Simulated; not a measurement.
System: antifluorite K2S. Method: G0W0@r²SCAN (plane waves, hard PAW, contour deformation).

The cell has the measured lattice parameters. Conventional cell: a = 7.3910 Å, b = 7.3910 Å, c = 7.3910 Å, α = 90.00°, β = 90.00°, γ = 90.00°.

The quasiparticle gap at Γ at a fixed k mesh 2×2×2:

```
response cutoff           value (eV)
------------------------  ----------
150 eV, 774 empty bands        4.300
200 eV, 1191 empty bands       4.326
250 eV, 1664 empty bands       4.338
300 eV, 2188 empty bands       4.344
```

Q: Taking the value to converge with the response cutoff E as E^(−3/2), extrapolate from the last two rows.

A: With y = y∞ + c/w and weights w = 3953 and 5196 for the last two rows, y∞ = (w2 y2 − w1 y1)/(w2 − w1) = (5196 × 4.344 − 3953 × 4.338)/1243 = 4.363 eV, which lies 0.019 beyond the last row. Successive pairs of rows give 4.374, 4.368, 4.363. The limit also hangs on the law assumed, so its last digits aren't firm.

The other settings are not extrapolated, so this is the limit in one setting alone.

At the last cutoff the smallest gap on this mesh is 4.16 eV, with an edge away from Γ.
